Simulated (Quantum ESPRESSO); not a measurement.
Output of a Quantum ESPRESSO run (abridged):

```
     Message from routine setup:
     using ibrav=0 with symmetry is DISCOURAGED, use correct ibrav instead
     G-vector sticks info
     --------------------
     sticks:   dense  smooth     PW     G-vecs:    dense   smooth      PW
     Sum        1725     861    253                53715    18949    3071

     bravais-lattice index     =            0
     lattice parameter (alat)  =       7.3527  a.u.
     unit-cell volume          =     397.5027 (a.u.)^3
     number of atoms/cell      =            4
     number of atomic types    =            2
     number of electrons       =        62.00
     number of Kohn-Sham states=           37
     kinetic-energy cutoff     =      50.0000  Ry
     charge density cutoff     =     400.0000  Ry
     scf convergence threshold =      1.0E-10
     mixing beta               =       0.3000
     number of iterations used =            8  plain     mixing
     Exchange-correlation= SLA  PW   PSX  PSC
                           (   1   4  10   8   0   0   0)

     crystal axes: (cart. coord. in units of alat)
               a(1) = (   1.000000   0.000000   0.000000 )
               a(2) = (   0.000000   1.000000   0.000000 )
               a(3) = (   0.000000   0.000000   1.000000 )

     reciprocal axes: (cart. coord. in units 2 pi/alat)
               b(1) = (  1.000000  0.000000  0.000000 )
               b(2) = (  0.000000  1.000000  0.000000 )
               b(3) = (  0.000000  0.000000  1.000000 )

     ./cr_pbesol_v1.5.uspp.F.UPF
     Pseudo is Ultrasoft + core correction, Zval = 14.0
     Using radial grid of  857 points,  6 beta functions with:
     Q(r) pseudized with  8 coefficients,  rinner =    0.950   0.950   0.950
                                                       0.950   0.950

     ./pd_pbesol_v1.4.uspp.F.UPF
     Pseudo is Ultrasoft + core correction, Zval = 16.0
     Using radial grid of  887 points,  6 beta functions with:
   [... lines left out ...]

     Starting magnetic structure
     atomic species   magnetization
     Cr              0.214
     Pd              0.000

     48 Sym. Ops., with inversion, found

   Cartesian axes

     site n.     atom                  positions (alat units)
         1        Cr     tau(   1) = (   0.0000000   0.0000000   0.0000000  )
         2        Pd     tau(   2) = (   0.0000000   0.5000000   0.5000000  )
         3        Pd     tau(   3) = (   0.5000000   0.0000000   0.5000000  )
         4        Pd     tau(   4) = (   0.5000000   0.5000000   0.0000000  )

     number of k points=    35  Gaussian smearing, width (Ry)=  0.0200
                       cart. coord. in units 2pi/alat
        k(    1) = (   0.0000000   0.0000000   0.0000000), wk =   0.0013717
        k(    2) = (   0.0000000   0.0000000   0.1111111), wk =   0.0082305
        k(    3) = (   0.0000000   0.0000000   0.2222222), wk =   0.0082305
   [... 32 lines left out ...]

     Dense  grid:    53715 G-vectors     FFT dimensions: (  48,  48,  48)

     Smooth grid:    18949 G-vectors     FFT dimensions: (  36,  36,  36)

     Initial potential from superposition of free atoms

     starting charge      59.5000, renormalised to      62.0000

     negative rho (up, down):  1.140E-01 1.138E-01
     Self-consistent Calculation

     iteration #  1     ecut=    50.00 Ry     beta= 0.30
     Davidson diagonalization with overlap
     ethr =  1.00E-02,  avg # of iterations =  2.0

     negative rho (up, down):  1.113E-01 1.111E-01

     total energy              =    -763.51565729 Ry
     estimated scf accuracy    <      23.15794240 Ry

     total magnetization       =     1.42 Bohr mag/cell
     absolute magnetization    =     1.48 Bohr mag/cell

     iteration #  2     ecut=    50.00 Ry     beta= 0.30
     Davidson diagonalization with overlap
     ethr =  1.00E-02,  avg # of iterations =  4.4

     negative rho (up, down):  1.131E-01 1.129E-01

     total energy              =    -771.76674450 Ry
     estimated scf accuracy    <      19.74574794 Ry

     total magnetization       =     0.08 Bohr mag/cell
     absolute magnetization    =     0.12 Bohr mag/cell

     iteration #  3     ecut=    50.00 Ry     beta= 0.30
     Davidson diagonalization with overlap
     ethr =  1.00E-02,  avg # of iterations =  2.5

   [... lines left out ...]
     absolute magnetization    =     0.41 Bohr mag/cell

   [... 17 blocks of this kind left out ...]

     iteration # 21     ecut=    50.00 Ry     beta= 0.30
     Davidson diagonalization with overlap
     ethr =  2.10E-12,  avg # of iterations =  1.6

     negative rho (up, down):  1.135E-01 1.176E-01

     total energy              =    -771.33404532 Ry
     estimated scf accuracy    <          1.0E-10 Ry

     total magnetization       =     2.78 Bohr mag/cell
     absolute magnetization    =     3.38 Bohr mag/cell

     iteration # 22     ecut=    50.00 Ry     beta= 0.30
     Davidson diagonalization with overlap
     ethr =  1.64E-13,  avg # of iterations =  2.5

     negative rho (up, down):  1.135E-01 1.176E-01

     Magnetic moment per site  (integrated on atomic sphere of radius R)
     atom   1 (R=0.292)  charge= 12.4991  magn=  2.8632
     atom   2 (R=0.292)  charge= 14.4826  magn= -0.0786
     atom   3 (R=0.292)  charge= 14.4826  magn= -0.0786
     atom   4 (R=0.292)  charge= 14.4826  magn= -0.0786
     End of self-consistent calculation

 ------ SPIN UP ------------

          k = 0.0000 0.0000 0.0000 (  2373 PWs)   bands (ev):

   -54.7984 -32.3550 -32.3550 -32.3550 -32.2100 -32.2100 -32.2100 -32.0622
   -32.0622 -32.0622 -26.2313 -26.2313 -26.2313  10.2622  12.2102  12.5418
    12.5418  12.7825  12.7825  12.7825  15.1091  15.1091  15.1091  16.6057
    16.6057  17.5005  17.9211  17.9211  17.9211  17.9385  17.9385  18.3460
    18.3460  18.3460  20.5461  20.5461  20.5461

          k = 0.0000 0.0000 0.1111 (  2377 PWs)   bands (ev):

   -54.7984 -32.3501 -32.3501 -32.3473 -32.2113 -32.2113 -32.2104 -32.0705
   -32.0656 -32.0656 -26.2323 -26.2315 -26.2315  10.4100  12.2979  12.5982
    12.6454  12.8364  12.8623  12.8623  15.0323  15.1616  15.1616  16.5174
    16.6328  17.4044  17.5180  17.5180  17.8436  17.8837  17.9214  18.1125
    18.1125  18.3458  19.8911  21.1642  21.1642

   [... 33 blocks of this kind left out ...]

 ------ SPIN DOWN ----------

          k = 0.0000 0.0000 0.0000 (  2373 PWs)   bands (ev):

   -51.7008 -32.4107 -32.4107 -32.4107 -32.2657 -32.2657 -32.2657 -32.1190
   -32.1190 -32.1190 -23.1898 -23.1898 -23.1898  10.4900  12.2080  12.8463
    12.8463  12.8985  12.8985  12.8985  15.3432  15.3432  15.3432  16.7239
    16.7239  17.4936  17.8759  17.8759  17.8759  20.0757  20.0757  20.4811
    20.4811  20.4811  20.8148  20.8148  20.8148

          k = 0.0000 0.0000 0.1111 (  2377 PWs)   bands (ev):

   -51.7008 -32.4059 -32.4059 -32.4030 -32.2671 -32.2671 -32.2661 -32.1274
   -32.1225 -32.1225 -23.1908 -23.1900 -23.1900  10.6381  12.2952  12.8901
    12.9465  12.9542  12.9761  12.9761  15.2754  15.3653  15.3653  16.6249
    16.7352  17.3996  17.5342  17.5342  17.8762  19.7456  19.9974  19.9974
    20.0209  20.4451  20.4754  21.6465  21.6465

   [... 33 blocks of this kind left out ...]

     the Fermi energy is    17.7806 ev

!    total energy              =    -771.33404532 Ry
     estimated scf accuracy    <          1.1E-11 Ry
     smearing contrib. (-TS)   =      -0.01488465 Ry
     internal energy E=F+TS    =    -771.31916066 Ry

     The total energy is F=E-TS. E is the sum of the following terms:
     one-electron contribution =    -204.20623752 Ry
     hartree contribution      =     148.70938902 Ry
     xc contribution           =    -115.65934738 Ry
     ewald contribution        =    -600.16296479 Ry

     total magnetization       =     2.78 Bohr mag/cell
     absolute magnetization    =     3.38 Bohr mag/cell

     convergence has been achieved in  22 iterations

     negative rho (up, down):  1.135E-01 1.176E-01

     Forces acting on atoms (cartesian axes, Ry/au):

     atom    1 type  1   force =     0.00000000    0.00000000    0.00000000
   [... zero for the other atoms too ...]

     Total force =     0.000000     Total SCF correction =     0.000000

     negative rho (up, down):  1.135E-01 1.176E-01
          total   stress  (Ry/bohr**3)                   (kbar)     P=      -64.29
  -0.00043702   0.00000000   0.00000000          -64.29        0.00        0.00
   0.00000000  -0.00043702   0.00000000            0.00      -64.29        0.00
   0.00000000   0.00000000  -0.00043702            0.00        0.00      -64.29

   JOB DONE.
```

### Question
What input produced this log?

### Answer
Other spellings and defaults could give the same log, and not every line can be read from it. The input that was run (DFT, PBEsol, plane waves, GBRV 1.5 ultrasoft (PBESOL) pseudopotentials):

```fortran
&control
   calculation = 'scf',
   prefix = 'CrPd3',
   outdir = './tmp',
   pseudo_dir = './',
   tprnfor = .true.,
   tstress = .true.,
/
&system
   ibrav = 0,
   nat = 4,
   ntyp = 2,
   ecutwfc = 50,
   ecutrho = 400,
   occupations = 'smearing',
   smearing = 'gaussian',
   degauss = 0.019992,
   nspin = 2,
   starting_magnetization(1) = 0.214,
/
&electrons
   conv_thr = 1.0d-10,
   mixing_beta = 0.3,
/
ATOMIC_SPECIES
Cr    51.9961  cr_pbesol_v1.5.uspp.F.UPF
Pd   106.4200  pd_pbesol_v1.4.uspp.F.UPF
ATOMIC_POSITIONS alat
Cr    0.0000000000    0.0000000000    0.0000000000
Pd    0.0000000000    0.5000000000    0.5000000000
Pd    0.5000000000    0.0000000000    0.5000000000
Pd    0.5000000000    0.5000000000    0.0000000000
K_POINTS automatic
9 9 9  0 0 0
CELL_PARAMETERS angstrom
   3.8908800000     0.0000000000     0.0000000000
   0.0000000000     3.8908800000     0.0000000000
   0.0000000000     0.0000000000     3.8908800000
```

The starting cell comes from a database of computed structures (which also holds hypothetical and non-ambient phases and stackings), without a prior relaxation at this level. With one magnetic atom in the cell only a parallel order is possible. With a pressure of about -6 GPa the cell is away from its equilibrium volume at this level.
